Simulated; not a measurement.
Bi2Te3, thickness series

Start from Bi2Te3 in the Bi2Te3 type structure (space group R-3m, No. 166; a = 4.387 Å, c = 30.286 Å (hexagonal axes)).

Free-standing slabs (5 atom(s) a layer) normal to the stacking axis with 15 Å of vacuum; in-plane cell relaxed.

The values are results of DFT with PBE-D3(BJ), PAW potentials and a 420 eV plane-wave cutoff, spin-orbit coupling left out, not measurements.

| change | band gap | gap character | in-plane lattice parameter a |
|---|---|---|---|
| base | 0.26 eV | – | 4.387 Å |
| 1 layer | 1.06 eV | indirect, K–Γ (83 % along) → Γ | (withheld) |
| 3 layers | (withheld) | direct at Γ | (withheld) |
| 4 layers | (withheld) | direct at Γ | 4.379 Å |

Question: Some entries are withheld; estimate them.

Answer: 
- 1 layer, in-plane lattice parameter a: 4.353 Å
- 3 layers, band gap: 0.46 eV
- 3 layers, in-plane lattice parameter a: 4.375 Å
- 4 layers, band gap: 0.40 eV

Spin-orbit coupling, missing from the scalar runs, can matter with Bi and Te. Whether these cells are dynamically stable was not tested. The zero or small gap of Bi2Te3 can change with the level of theory. k-point labels follow each cell's own Brillouin zone.
